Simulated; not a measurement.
## Energy of InSe (space group No. 194) less that of InSe (space group No. 187), by level of theory

No measured value is used here.

```json
[
 {"level (code)": "LDA", "value (meV/atom)": "2"},
 {"level (code)": "PBE", "value (meV/atom)": "0"},
 {"level (code)": "PBEsol", "value (meV/atom)": "0"},
 {"level (code)": "PBE-D3(BJ)", "value (meV/atom)": "2"},
 {"level (code)": "PBE-D4", "value (meV/atom)": "2"},
 {"level (code)": "r²SCAN", "value (meV/atom)": "0"},
 {"level (code)": "r²SCAN-D4", "value (meV/atom)": "0"},
 {"level (code)": "r²SCAN+rVV10", "value (meV/atom)": "0"},
 {"level (code)": "HSE06", "value (meV/atom)": "0"},
 {"level (code)": "PBE0", "value (meV/atom)": "0"}
]
```

LDA: LDA has no dispersion term either, though it tends to give short spacings of layers, chains or molecules. LDA, PBE, PBEsol, PBE-D3(BJ), PBE-D4, r²SCAN, r²SCAN-D4, r²SCAN+rVV10: the relaxation could not lower the start's symmetry, so the cell can be a saddle point above a distorted one. PBE, PBEsol, r²SCAN, HSE06, PBE0: the cell comes from a level without a dispersion term, which matters for the spacing of layers, chains or molecules. Values are at the level's own equilibrium cell; HSE06 at the r²SCAN cell; PBE0 at the r²SCAN cell. The program's density-functional and Hartree–Fock values are scalar-relativistic unless marked +SOC, with PAW data made under PBE.

The program is a first-principles code.
